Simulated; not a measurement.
Terminations of the (0001) surface of wurtzite AlN (Al plane on top), measured from the surface '2x2 with 3 H on 4 top atoms'. Atoms come from or go to: Al: fcc Al, H: ½ H2(g), In: tetragonal indium, Mg: hcp Mg, N: ½ N2(g), O: ½ O2(g), S: ⅛ S8(g), Si: silicon. ΔE is the energy of forming the row's surface from that one (negative: more stable at these reservoirs); the vacuum level's shift is aligned on the shared bottom. No zero-point or thermal terms. These are constructed structures in small cells; real faces may alloy, dewet or reconstruct in larger ones, and not all known structures of the face are among them. Slabs of about 13 Å with all that they carry, Fermi-Dirac smearing of 0.025 eV. Bottom of the slabs: H caps. Relaxed from the named starts with such symmetry as they have, on meshes of like density; energies extrapolated to zero smearing; no spin-orbit coupling, no U. Spin-polarised runs, if any, are marked in brackets, and their order is one that fits the cell; the others ran without spin. Where a second, spin-polarised start was run, the lower counts. A dash marks a value that is undefined for that row (no clear gap, or no work function of a gapped slab) or was not read reliably on its mesh.

Computed with PBE (plane waves to 420 eV, PAW).

```
surface                                           atoms added per 1x1  ΔE per 1x1 (eV)  slab gap (eV)  shift of the vacuum level (eV)  work function (eV)
------------------------------------------------  -------------------  ---------------  -------------  ------------------------------  ------------------
2x2 Si adatom at H3 [spin, 1.0 μB a cell]           -0.75 H, +0.25 Si              [?]           0.42                           -0.75                   –
2x2 Mg adatom at T4 [spin, 1.0 μB a cell]           -0.75 H, +0.25 Mg              [?]              –                           -3.04                   –
2x2 Al adatom at T4                                 +0.25 Al, -0.75 H             0.74           0.26                           -1.87                   –
OH on every top atom [spin, 1.0 μB a cell]              +0.25 H, +1 O              [?]              –                           -1.56                6.97
2x2 N adatom at H3                                   -0.75 H, +0.25 N              [?]           0.67                           -0.92                   –
2x2 Al vacancy                                      -0.25 Al, -0.75 H             1.11           0.95                           -3.28                   –
2x2 with 3 H on 4 top atoms                                      none             0.00           1.89                            0.00                   –
SH on every top atom [spin start, no net moment]        +0.25 H, +1 S            -0.75              –                           -0.90                   –
2x2 Mg adatom at H3 [spin, 0.3 μB a cell]           -0.75 H, +0.25 Mg             0.86              –                           -3.36                2.81
2x2 In adatom at T4                                 -0.75 H, +0.25 In             0.67              –                           -2.07                   –
H on every top atom [spin, 1.0 μB a cell]                     +0.25 H             0.45              –                           -0.60                7.67
2x2 O adatom at H3 [spin, 0.9 μB a cell]             -0.75 H, +0.25 O            -0.53              –                           -2.05                   –
```

Q: Some entries are withheld; supply them.

A: 
- 2x2 Si adatom at H3 [spin, 1.0 μB a cell], ΔE per 1x1 (eV): 0.75
- 2x2 Mg adatom at T4 [spin, 1.0 μB a cell], ΔE per 1x1 (eV): 0.80
- OH on every top atom [spin, 1.0 μB a cell], ΔE per 1x1 (eV): -3.27
- 2x2 N adatom at H3, ΔE per 1x1 (eV): 0.32
